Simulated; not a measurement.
Subject: the energy change from cell B to cell A (1 Si replaced by Ga). Reaction: cell B + Ga (Cmce) → cell A + Si (diamond). The sign is products less reactants.

Cell A: a periodic stack of composition Ga5Si7P4, 3.32 g/cm³, strained in plane, with a, b and their angle held at those of Si (diamond, Fd-3m); spin state with PBE: run without spin, k-point mesh 12×12×2.
```
CELL_PARAMETERS angstrom
      3.86787     0.00000     0.00000
      0.00000     3.86787     0.00000
      0.00000     0.00000    22.39604
ATOMIC_POSITIONS crystal
  Ga 0.00000 0.00000 0.00243
  P  0.50000 0.00000 0.06427
  Ga 0.50000 0.50000 0.12664
  P  0.00000 0.50000 0.18847
  Ga 0.00000 0.00000 0.25030
  P  0.50000 0.00000 0.31214
  Ga 0.50000 0.50000 0.37396
  P  0.00000 0.50000 0.43633
  Ga 0.00000 0.00000 0.49818
  Si 0.50000 0.00000 0.56715
  Si 0.50000 0.50000 0.62739
  Si 0.00000 0.50000 0.68929
  Si 0.00000 0.00000 0.75030
  Si 0.50000 0.00000 0.81132
  Si 0.50000 0.50000 0.87322
  Si 0.00000 0.50000 0.93345
```

Cell B: a periodic stack of composition Ga4Si8P4, 3.16 g/cm³, strained in plane, with a, b and their angle held at those of Si (diamond, Fd-3m); spin state with PBE: run without spin, k-point mesh 12×12×2.
```
CELL_PARAMETERS angstrom
      3.86787     0.00000     0.00000
      0.00000     3.86787     0.00000
      0.00000     0.00000    22.01064
ATOMIC_POSITIONS crystal
  Ga 0.00000 0.00000 0.00033
  P  0.50000 0.00000 0.06429
  Ga 0.50000 0.50000 0.12642
  P  0.00000 0.50000 0.19067
  Ga 0.00000 0.00000 0.25235
  P  0.50000 0.00000 0.31666
  Ga 0.50000 0.50000 0.37800
  P  0.00000 0.50000 0.44242
  Si 0.00000 0.00000 0.50061
  Si 0.50000 0.00000 0.56168
  Si 0.50000 0.50000 0.62340
  Si 0.00000 0.50000 0.68534
  Si 0.00000 0.00000 0.74745
  Si 0.50000 0.00000 0.80953
  Si 0.50000 0.50000 0.87217
  Si 0.00000 0.50000 0.93350
```

Reference: Si (diamond, Fd-3m), 2 atoms in the cell, a perfect crystal on lattice vectors that match the other cells', k-point mesh 12×12×17 on the run's own vectors.

Reference: Ga (Cmce), 4 atoms in the cell, k-point mesh 16×16×14 on the run's own vectors. Conventional cell: a = 4.591 Å, b = 7.735 Å, c = 4.577 Å, α = 90.00°, β = 90.00°, γ = 90.00°.

All numbers come from an electronic-structure code, plane waves with PAW, the program's default PAW set, cutoff 420 eV, 500 eV for r2SCAN. The structures are at rest with PBE, within the held lattices; other levels are single points on them. Neutral cells; Fermi-Dirac smearing of at most 0.10 eV in the solids, energies taken to zero width. The lattices are those relaxed with PBE or held as stated, so at other levels the solids can be strained, which adds to the spread. A dispersion term (D3(BJ), or D4 for r2SCAN) was computed beside these levels and is taken off wherever the name lacks it. Nuclei at rest; no vibrational terms. No structure search was made; lower ones may exist. Values are for these cell sizes. Cell A has symmetry P-4m2 and got no random move, so less symmetric positions, which may lie lower, weren't tried. Cell B has symmetry Pmm2 and got no random move, so less symmetric positions, which may lie lower, weren't tried.

Levels: PBE, LDA, PBEsol, RPBE, r2SCAN, r2SCAN+D4.

Question: At which levels does the right-hand side lie lower?

Answer: downhill: PBE (-0.23), LDA (-0.14), PBEsol (-0.15), RPBE (-0.27), r2SCAN (-0.29), r2SCAN+D4 (-0.26) (values in eV; within 0.05 eV of zero counts as too close to call). The levels span 0.15 eV, from r2SCAN (-0.29) to LDA (-0.14).
